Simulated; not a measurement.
Carrier properties of GaN under load (space group I-4m2)

Input:

```
CELL_PARAMETERS angstrom
      0.00000     2.43965     1.78055
      2.43965     0.00000     1.78055
      2.43965     2.43965     0.00000
ATOMIC_POSITIONS crystal
  Ga 0.00000 0.00000 0.00000
  N  0.25000 0.25000 0.25000
```

Calculation: PBE with spin-orbit coupling, rigid bands (plane waves, PAW). Condition of this run: uniaxial stress along [001] of 20 GPa (compression positive) (the target of the relaxation). Geometry: cell and atoms relaxed with PBEsol, then loaded as said.

| Item | Value |
|---|---|
| band gap | 1.44 eV |
| electron conductivity mass (300 K, dilute) | 0.198 (x), 0.198 (y), 0.143 (z) mₑ |
| hole conductivity mass (300 K, dilute) | 1.12 (x), 1.12 (y), 0.188 (z) mₑ |
| effective density of states N_c (300 K) | 1.8e18 cm⁻³ |
| effective density of states N_v (300 K) | 1.1e19 cm⁻³ |
| density-of-states mass, electrons | 0.173 mₑ |
| density-of-states mass, holes | 0.58 mₑ |
| Seebeck coefficient, n-type 1e19 cm⁻³, 300 K | -103 μV/K |
| Seebeck coefficient, p-type 1e19 cm⁻³, 300 K | 235 μV/K |
| best p-type power factor at 300 K for τ = 10 fs (best axis; densities from 1e16 to 1e21 cm⁻³ tried, whether or not they can be reached) | 7.6 μW/(cm·K²) at 3e19 cm⁻³ |

Rigid bands; masses and Seebeck coefficients take one relaxation time τ for all states and one kind of carrier; polarons and phonon drag are left out. Geometry: cell and atoms relaxed with PBEsol.
